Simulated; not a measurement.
Consider AlAs in the zinc blende structure (space group F-43m, No. 216; a = 5.728 Å). Axes: x, y, z lie along the cube axes.

Perturbation: the symmetric strain tensor [0.0144 -0.0040 0.0060; -0.0040 0.0047 0.0047; 0.0060 0.0047 -0.0044]; the atoms relax in the strained cell.

Calculations: PBE (PAW, no spin-orbit coupling), earlier PAW set.

Task: Give the band edges at the high-symmetry points of the new zone, measured from its valence-band maximum.

Result: 
```tsv
point	valence edge (eV)	conduction edge (eV)
Γ	0.00	1.57
X	-0.80	1.92
Y	-0.79	1.90
Z	-0.76	1.93
R	-0.88	1.75
T	-2.03	1.48
U	-2.08	1.43
V	-2.16	1.40
```

The gap is 1.40 eV, indirect, Γ → V.

Stability against distortions was not tested. Labels are those of the standard path for the cell's own space group.
